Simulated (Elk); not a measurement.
Worked example: self-consistent single point of a sheet of ZrSe2 (3 atoms in the cell) in Elk.

Method: PBE, all-electron FP-LAPW, Elk's shipped species files, default APW+lo basis run with Elk.

The change in words: lattice scaled in the plane by 0.98. Reference geometry:
```xyz
3
Lattice="3.7367 0.0000 0.0000 -1.8684 3.2361 0.0000 0.0000 0.0000 17.0999" Properties=species:S:1:pos:R:3 pbc="T T T"
Zr     0.0000     0.0000     8.5499
Se     0.0000     2.1574    10.0999
Se     1.8684     1.0787     7.0000
```

Reference input (self-consistent single point, DFT, PBE, all-electron FP-LAPW, Elk's shipped species files, default APW+lo basis): xctype = 20; rgkmax = 7; stype = 0; swidth = 0.00499791 Ha; ngridk = 7 7 1; rmtscf = 0.94. This run's input differs from it in these lines:

```diff
@@ -19,4 +19,4 @@
 avec
-    7.0614022925    0.0000003978    0.0000000000
-   -3.5307014908    6.1153535728    0.0000000000
+    6.9201740564    0.0000007668    0.0000000000
+   -3.4600876922    5.9930461480    0.0000000000
     0.0000000000    0.0000000000   32.3140710667
```

Output, abridged:

```
│ Self-consistent loop started │
│ Loop number : 1 │
 total energy                :     -8470.88191352
│ Loop number : 2 │
 total energy                :     -8470.68254052
RMS change in Kohn-Sham potential (target) :   0.1455956780     (  0.1000000000E-05)
Absolute change in total energy (target)   :   0.1993729956     (  0.1000000000E-03)
│ Loop number : 3 │
 total energy                :     -8470.26641705
RMS change in Kohn-Sham potential (target) :   0.1326978137     (  0.1000000000E-05)
Absolute change in total energy (target)   :   0.4659667185     (  0.1000000000E-03)
│ Loop number : 4 │
   [... lines left out ...]
Absolute change in total energy (target)   :   0.8287724813E-03 (  0.1000000000E-03)
│ Loop number : 16 │
 total energy                :     -8460.04492048
RMS change in Kohn-Sham potential (target) :   0.5917389703E-06 (  0.1000000000E-05)
Absolute change in total energy (target)   :   0.1542977971E-03 (  0.1000000000E-03)
│ Loop number : 17 │
 total energy                :     -8460.04488373
RMS change in Kohn-Sham potential (target) :   0.2267520218E-06 (  0.1000000000E-05)
Absolute change in total energy (target)   :   0.7533117605E-04 (  0.1000000000E-03)
Convergence targets achieved

│ Loop number : 18 │

Energies :
 Fermi                       :    -0.459488011633E-01
 total energy                :     -8460.04488457

Density of states at Fermi energy :    8.628465706
 (states/Hartree/unit cell)

Estimated indirect band gap :   0.1130047136E-01
 from k-point      1 to k-point      4
Estimated direct band gap   :   0.3828762376E-01
 at k-point      1

Charges :
 core                        :    64.00000000
 valence                     :    44.00000000
 interstitial                :    6.064702084
 muffin-tins (core leakage)
  species :    1 (Zr)
   atom    1                 :    37.59435843     (  0.8674882970E-05)
  species :    2 (Se)
   atom    1                 :    32.17046974     (  0.1511067651E-03)
   atom    2                 :    32.17046974     (  0.1511067651E-03)
 total in muffin-tins        :    101.9352979
 total calculated charge     :    107.9833245
 total charge                :    108.0000000
 error                       :   0.1667545472E-01

│ Self-consistent loop stopped │
```

The run converged in 18 iterations. The count includes the last loop, which Elk runs after its targets are met. Against the reference run the total energy rises by 53.1 meV/atom and the indirect gap on the mesh narrows to 0.0113 Ha, against 0.0176 Ha (0.48 eV) before. The sheet stays gapped on this mesh; the density of states printed at the Fermi energy comes from the smearing.

The starting cell was generated: these elements placed on a structure prototype, without a prior relaxation; it need not be a known phase or ordering of this composition. Its lattice was rescaled in the plane by a random factor within 2.5 % of one. For this run, on top of that: lattice scaled in the plane by 0.98. Values depend on the basis (sphere radii, cutoffs, local orbitals), which need not be converged. The log's line on a gap gives a spacing of levels on this mesh, which the program prints for metals too.
